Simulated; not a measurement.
NiAs-type CoSb was calculated with LDA (PAW).

Run with plane-wave cutoff 520 eV, 18×18×12 k mesh (along the axes of the cell as run), Fermi–Dirac smearing 0.05 eV, no spin polarisation, scalar-relativistic PAW data made under PBE.

Shape and atoms are relaxed at each volume.

Pressure at four volumes; x = ln(V/15.792 Å³). One pressure is withheld.

```tsv
V (Å³/atom)	x	P (GPa)
15.161	-0.0408	7.36
15.792	0.0000	0.00
16.108	0.0198	-3.08
16.424	0.0392	?
```

Task: Pass a parabola P(x) through the three rows shown, estimate the bulk modulus and its pressure derivative near zero pressure, and predict the withheld pressure.

Result: Slopes between the rows: (0.00 − (7.36))/(0.0000 − (-0.0408)) = -180.39 and (-3.08 − (0.00))/(0.0198 − (0.0000)) = -155.56 GPa. Their difference over the span 0.0606 is c = 24.83/0.0606 = 409.7 GPa, so P(x) = 7.36 + (-180.39)(x − (-0.0408)) + 409.7 (x − (-0.0408))(x − (0.0000)). At the middle row B = −dP/dx = −[-180.39 + 409.7 × 0.0408] = 163.7 GPa, and B′ = dB/dP = 2c/B = 5.0. At x = 0.0392 the parabola gives -5.79 GPa; the run gives -5.83 GPa. The Birch–Murnaghan fit to the energies at all volumes has B0 = 163 GPa and B′ = 4.8.

Spin–orbit coupling is not included.
